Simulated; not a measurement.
A computed series for Al2Pt: response to strain

The parent structure is Al2Pt (space group Fm-3m, No. 225; a = 5.947 Å; relaxed with 0.1 eV smearing). Axes: x, y, z lie along the cube axes.

Strains are applied to the cell and any free atomic positions relax; under biaxial strain the out-of-plane vector relaxes too.

All numbers come from PBE (PAW; 420 eV plane waves; spin-orbit coupling left out).

Candidates:
(a) biaxial strain +2.08 %, plane normal [111], relaxed out of plane
(b) biaxial strain −1.67 %, plane normal [111], relaxed out of plane
(c) biaxial strain +1.67 %, plane normal [111], relaxed out of plane
(d) biaxial strain −0.42 %, plane normal [111], relaxed out of plane
(e) biaxial strain +0.42 %, plane normal [111], relaxed out of plane

**Question.** Order them by out-of-plane strain, highest first.

**Answer.** (b) biaxial strain −1.67 %, plane normal [111], relaxed out of plane (+1.81 %), (d) biaxial strain −0.42 %, plane normal [111], relaxed out of plane (+0.44 %), (e) biaxial strain +0.42 %, plane normal [111], relaxed out of plane (-0.43 %), (c) biaxial strain +1.67 %, plane normal [111], relaxed out of plane (-1.66 %), (a) biaxial strain +2.08 %, plane normal [111], relaxed out of plane (-2.05 %)

No phonon test of stability was made. All final runs are without spin polarisation.
